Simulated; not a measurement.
Consider BN in the wurtzite structure (space group P6_3mc, No. 186).

```
CELL_PARAMETERS angstrom
      2.55452     0.00000     0.00000
     -1.27726     2.21228     0.00000
      0.00000     0.00000     4.22456
ATOMIC_POSITIONS crystal
  B  0.33333 0.66667 0.00019
  B  0.66667 0.33333 0.50019
  N  0.33333 0.66667 0.37481
  N  0.66667 0.33333 0.87481
```

Computed with PBE/PAW, scalar-relativistic without spin-orbit coupling.

For the base:

| Property | Result |
|---|---|
| Band gap | 5.23 eV |
| Lattice parameter a | 2.555 Å |
| Smallest direct gap | 8.23 eV |

Now apply this change: hydrostatic tension (pressure −2 GPa).

Task: What happens to the band gap?

Result: The band gap goes up by 0.01 eV (5.23 eV → 5.24 eV).

Task: What happens to the lattice parameter a?

Result: The lattice parameter a goes up by 0.0047 Å, from 2.555 Å to 2.559 Å.

Task: Estimate the effect on the smallest direct gap.

Result: The smallest direct gap shrinks by 0.026 eV, from 8.23 eV to 8.21 eV.

Load acts through the strain it causes; cell and atoms are relaxed under it. Stability against distortions was not tested.
